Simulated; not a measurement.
C under a change: tensor shear ε_xy = +0.29 %

The parent structure is C in the diamond structure (space group Fd-3m, No. 227; a = 3.560 Å). Axes: x, y, z lie along the cube axes.

It is then changed as follows: tensor shear ε_xy = +0.29 % (engineering shear γ = 0.0058); the atoms relax in the strained cell.

The values are results of r2SCAN, PAW, 500 eV (no spin-orbit coupling), not measurements. Γ-centred 16×16×16 mesh, Fermi–Dirac width 0.05 eV.

| quantity | base | changed | shift |
|---|---|---|---|
| shortest interatomic distance | 1.542 Å | 1.539 Å | -0.003 Å |
| energy relative to the base (free energy F) | 0 meV/atom | +0.3 meV/atom | +0.3 meV/atom |
| pressure (mean of the normal stresses, compression positive) | 0.01 GPa | 0.02 GPa | +0.017 GPa |
| band gap | 4.36 eV | 4.36 eV | not resolved |
| gap character | – | indirect, Γ → Γ–X (75 % along) | – |
| smallest direct gap | 5.90 eV | 5.80 eV | -0.092 eV |
| valence-band top at Γ (three highest levels, from the VBM) | 0.00, 0.00, 0.00 eV | 0.00, -0.01, -0.01 eV | – |
| valley order (the lowest conduction-band minima on the path, energy above the VBM, named in the base's zone) | a point along ⟨100⟩, about 1.3 Å⁻¹ from Γ 4.36 eV | a point along [001], about 1.3 Å⁻¹ from Γ 4.36 eV; a point along [100], about 1.3 Å⁻¹ from Γ 4.36 eV | – |
| stress (xx, yy, zz, yz, xz, xy; compression positive) | – | (0.03, 0.03, 0.01, 0.00, 0.00, -3.40) GPa | – |

Final structure:

```
CELL_PARAMETERS angstrom
      0.00516     1.78014     1.78014
      1.78014     0.00516     1.78014
      1.78530     1.78530     0.00000
ATOMIC_POSITIONS crystal
  C  0.00005 0.00005 0.99995
  C  0.24995 0.24995 0.25005
```

The conduction-band minima are read at discrete k-points along the path, spaced more coarsely in the changed cell, so gap shifts and valley splittings of some meV are not resolved. No phonon test of stability was made. k-point labels follow each cell's own Brillouin zone.
